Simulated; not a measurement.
# (Mg,Zn)Te: MgZnTe2

A 16-atom cell of (Mg,Zn)Te started in the wurtzite structure, site fractions Mg 0.500, Zn 0.500, short-range order 0.00 among the nearest mixed sites (0 is random, a negative value favours unlike neighbours), space group Pmn2_1 at the end, an ordered arrangement that its symmetry holds.

Methods: PBE (plane waves to 420 eV, PAW); PBE with spin-orbit coupling (plane waves to 420 eV, PAW); HSE06 (plane waves to 420 eV, PAW). Geometries and values that name no level are of the first. Values not marked SOC have no spin–orbit coupling. Its k-point mesh 5×5×4, Fermi–Dirac width 0.01 eV. HSE06 ran on meshes of its own (3×3×3); its edges and gaps are taken over the mesh and over extra points off it, mostly where PBE has its edges.

| Quantity | Value |
|---|---|
| volume per atom | 31.95 Å³ |
| Te–Zn bonds (within 1.22 times the sum of covalent radii) | 2.698 Å on average, from 2.679 to 2.706 (16) |
| Mg–Te bonds (within 1.22 times the sum of covalent radii) | 2.802 Å on average, from 2.790 to 2.825 (16) |
| PBE gap over the mesh and listed points off it | 1.57 eV |
| HSE06 gap (3×3×3 mesh) | 2.49 eV |
| PBE+SOC gap over the mesh and listed points off it | 1.31 eV |

```xyz
16
Lattice="-4.4674 0.0001 -7.3229 4.4674 -0.0001 -7.3229 4.4676 -7.8138 0.0000" Properties=species:S:1:pos:R:3 pbc="T T T"
Zn     0.0001    -2.5709   -10.9663
Zn     0.0001    -2.5709    -3.6434
Mg     2.2339    -6.5397   -10.9694
Mg     2.2339    -6.5397    -3.6465
Zn    -2.2337    -1.3358    -7.3048
Zn     2.2337    -1.3360    -7.3048
Mg     0.0002    -5.1809    -7.3080
Mg     4.4676    -5.1810    -7.3080
Te     0.0000    -2.5232    -8.2668
Te     4.4674    -2.5233    -8.2668
Te     2.2339    -6.6141    -8.1694
Te     6.7013    -6.6142    -8.1694
Te     2.2338    -1.3837    -4.6054
Te     2.2338    -1.3837   -11.9283
Te     4.4676    -5.1066    -4.5080
Te     4.4676    -5.1066   -11.8309
```
